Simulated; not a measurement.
**Tetragonal ZrO2 (model structure) (like a known high-temperature phase): properties by level of theory**

| level (code) | equilibrium lattice constant a (Å) | c axis length (Å) |
|---|---|---|
| PBE | 3.621 | ___ |
| PBEsol | 3.584 | ___ |
| PBE-D3(BJ) | 3.601 | ___ |
| PBE-D4 | 3.603 | ___ |
| rVV10 | 3.637 | 5.292 |
| HSE06 | ___ | 5.201 |

Question: What belongs in the gaps?

Answer: 
- PBE, c axis length (Å): 5.283
- PBEsol, c axis length (Å): 5.178
- PBE-D3(BJ), c axis length (Å): 5.223
- PBE-D4, c axis length (Å): 5.236
- HSE06, equilibrium lattice constant a (Å): 3.588

The program's density-functional and Hartree–Fock values are scalar-relativistic unless marked +SOC, with PAW data made under PBE.

A model structure was made by putting elements into a prototype or built by hand; here it ended with the formula and space group of a phase in our tables.
